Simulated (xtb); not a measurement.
xtb 6.7.1, GFN1-xTB: W(NtBu)(S)(NMe2)(OSiH3) (C[N](C)[W](=[S])(=[N]C(C)(C)C)[O][SiH3]), 30 atoms. The geometry is a generated start, not checked to be a minimum at this level.

- method: GFN1-xTB
- --acc: 1 (default)
- --etemp (K): 300 (default)
- detailed input (--input): none: ANC optimiser, Lindh (1995) Hessian, microcycle=20, maxdispl=1.0, hlow=0.01 (default)
- basis functions: 102
- valence electrons: 74

```xyz
30

W      1.0916     0.4026     0.1356
N     -0.3482    -0.4434    -0.4708
C     -1.4835    -1.2526    -0.2050
C     -0.9791    -2.4881     0.5728
C     -2.4363    -0.4379     0.6943
C     -2.2051    -1.6930    -1.4884
H     -1.8121    -3.0644     0.9666
H     -0.3893    -3.1243    -0.0834
H     -0.3470    -2.1444     1.3968
H     -3.2413    -1.0627     1.0727
H     -1.8565    -0.0317     1.5284
H     -2.8627     0.3892     0.1301
H     -3.0531    -2.3290    -1.2462
H     -2.5606    -0.8210    -2.0325
H     -1.5198    -2.2437    -2.1287
S      1.0489     0.3173     2.3303
N      0.8058     2.2766    -0.2388
C     -0.3506     3.0874    -0.5691
C      1.8452     3.0642     0.4086
H     -0.7692     3.5469     0.3408
H     -0.0840     3.8947    -1.2642
H     -1.1080     2.4499    -1.0318
H      2.1483     3.9133    -0.2216
H      1.4881     3.4664     1.3736
H      2.7366     2.4378     0.5896
O      2.8281    -0.1752    -0.5633
Si     3.2443    -1.6524    -0.0904
H      3.4725    -1.7089     1.3743
H      4.5050    -1.9422    -0.7843
H      2.1920    -2.6314    -0.4963
```

Charge 0 and multiplicity 1 are set for this test and not shown to be the ground state.

The structure is relaxed from this start with --opt LEVEL for the levels crude, sloppy, loose, lax, normal, tight, vtight, extreme, once each. Up to the end of the extreme run atoms move by at most 1.3 Å along an axis.

Choose the cheapest level whose final energy lies within 1 meV of that of extreme.

normal: 39 cycles against 68, ending 0.70 meV above.

```
level    cycles  energy above the extreme run (meV)  gradient norm (eV/Å)
-------  ------  ----------------------------------  --------------------
crude        16                                  42                  0.50
sloppy       25                                  15                  0.16
loose        30                                 4.2                  0.11
lax          33                                 2.4                 0.083
normal       39                                0.70                 0.020
tight        44                                0.27                 0.018
vtight       68                          under 0.01                0.0024
extreme      68                                   —                0.0024
```
